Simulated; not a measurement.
Consider the formation energy of TiSe2 (CdI2 type, P-3m1) from the elements. Reaction: Ti (hcp) + 2 Se (P3₁21) → TiSe2 (CdI2 type). A negative value means that the right-hand side lies lower. The value is per atom of the solid.

TiSe2 (CdI2 type, P-3m1), 3 atoms in the cell; metallic (partly filled levels) with PBE; spin state with PBE: run without spin, k-point mesh 12×12×6 on the run's own vectors.
```xyz
3
Lattice="3.4813 0.0000 0.0000 -1.7407 3.0149 0.0000 0.0000 0.0000 5.8672" Properties=species:S:1:pos:R:3 pbc="T T T"
Ti     0.0000     0.0000     0.0000
Se     0.0000     2.0100     1.5536
Se     1.7407     1.0050     4.3136
```

Ti (hcp, P6₃/mmc), 2 atoms in the cell; spin state with PBE: run without spin, k-point mesh 24×24×14 on the run's own vectors. Conventional cell: a = 2.887 Å, b = 2.887 Å, c = 4.577 Å, α = 90.00°, β = 90.00°, γ = 120.00°.

Se (P3₁21), 3 atoms in the cell, k-point mesh 12×12×8 on the run's own vectors. Conventional cell: a = 4.0658 Å, b = 4.0658 Å, c = 5.1310 Å, α = 90.00°, β = 90.00°, γ = 120.00°.

Computed with an electronic-structure code (plane waves, PAW), the program's default PAW set, cutoff 420 eV, 500 eV for r2SCAN. The structures are at rest with PBE+D3(BJ); other levels are single points on them. Neutral cells; Fermi-Dirac smearing of at most 0.10 eV in the solids, energies taken to zero width. The lattices are those relaxed with PBE+D3(BJ), so at other levels the solids can be strained, which adds to the spread. A dispersion term (D3(BJ), or D4 for r2SCAN) was computed beside these levels and is taken off wherever the name lacks it. No zero-point or thermal terms.

Q: Predict the value from r2SCAN+D4.

A: -1.32 eV/atom, for Ti (hcp) + 2 Se (P3₁21) → TiSe2 (CdI2 type).

Q: How does the value move with the functional?

A: 
| Method | value (eV/atom) | less r2SCAN+D4 |
|---|---|---|
| PBE | -1.12 | 0.20 |
| r2SCAN | -1.31 | 0.01 |

The levels span 0.20 eV/atom, from r2SCAN+D4 (-1.32) to PBE (-1.12).

The program is a first-principles code.
